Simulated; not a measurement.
A structure of WTe2 on WTe2 on WTe2 on WTe2 on WTe2 (WTe2 trigonal-prismatic (1H), a metastable form; facing Te atop Te, which symmetry holds and which is mostly a maximum against sliding) off equilibrium:

```
CELL_PARAMETERS angstrom
      3.51016     0.00000     0.00000
     -1.75508     3.03989     0.00000
      0.00000     0.00000    48.50000
ATOMIC_POSITIONS crystal
  Te 0.66667 0.33333 0.18557
  W  0.33333 0.66667 0.22289
  Te 0.66667 0.33333 0.26021
  Te 0.66667 0.33333 0.32412
  W  0.33333 0.66667 0.36144
  Te 0.66667 0.33333 0.39876
  Te 0.66667 0.33333 0.46268
  W  0.33333 0.66667 0.50000
  Te 0.66667 0.33333 0.53732
  Te 0.66667 0.33333 0.60124
  W  0.33333 0.66667 0.63856
  Te 0.66667 0.33333 0.67588
  Te 0.66667 0.33333 0.73979
  W  0.33333 0.66667 0.77711
  Te 0.66667 0.33333 0.81443
```

Level of theory: PBE+D3(BJ) (plane waves to 420 eV, PAW). Scalar-relativistic, without spin–orbit coupling. Its k-point mesh 9×9×1, Fermi–Dirac width 0.01 eV. A dipole correction is on.

### Question
What forces act on the atoms (eV/Å, in the order given)?

### Answer
```tsv
atom	Fx	Fy	Fz
Te1	0.000	0.000	-0.213
W2	0.000	0.000	-0.239
Te3	0.000	0.000	-1.285
Te4	0.000	0.000	1.291
W5	0.000	0.000	-0.001
Te6	0.000	0.000	-1.293
Te7	0.000	0.000	1.293
W8	0.000	0.000	0.000
Te9	0.000	0.000	-1.293
Te10	0.000	0.000	1.293
W11	0.000	0.000	0.001
Te12	0.000	0.000	-1.291
Te13	0.000	0.000	1.285
W14	0.000	0.000	0.239
Te15	0.000	0.000	0.213
```
